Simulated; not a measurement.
# What x(S) = 0.333, 12 atoms, R3 does to ZnO

The reference is ZnO in the wurtzite structure (space group P6_3mc, No. 186; a = 3.2352 Å, c = 5.2114 Å).

The other end (x = 1) is ZnS in the wurtzite structure (space group P6_3mc, No. 186): 19.59 Å³/atom, gap 2.78 eV.

It is then changed as follows: a fraction x = 0.333 of the O sites is given to S, ordered in a cell of 12 atoms (starting symmetry R3) and fully relaxed.

Level of theory: r2SCAN, PAW, 500 eV (without spin-orbit coupling). Settings: 7×7×7 k-points, 0.05 eV Fermi–Dirac smearing, for the changed cell.

| quantity | base | changed | shift |
|---|---|---|---|
| volume per atom | 11.81 Å³ | 14.08 Å³ | +2.27 Å³ |
| density | 5.72 g/cm³ | 5.12 g/cm³ | -0.609 g/cm³ |
| shortest interatomic distance | 1.970 Å | 1.951 Å | -0.019 Å |
| band gap | 1.24 eV | 1.16 eV | -0.08 eV |
| mixing energy | – | +107 meV/atom | – |
| deviation of the volume from the linear (Vegard-type) interpolation | – | -2.2 % | – |
| bowing parameter b of this ordering, from Eg = [1−x] Eg[0] + x Eg[1] − b x [1−x] | – | 2.7 eV | – |
| mean first-shell distances | – | O–Zn 2.022 Å (end compound: three bonds of 1.970 Å and one of 1.978 Å), S–Zn 2.266 Å (end compound 2.334 Å) | – |

Each cell is one ordered arrangement of few atoms, which overstates ordering effects compared with a random alloy. Whether these cells are dynamically stable was not tested.
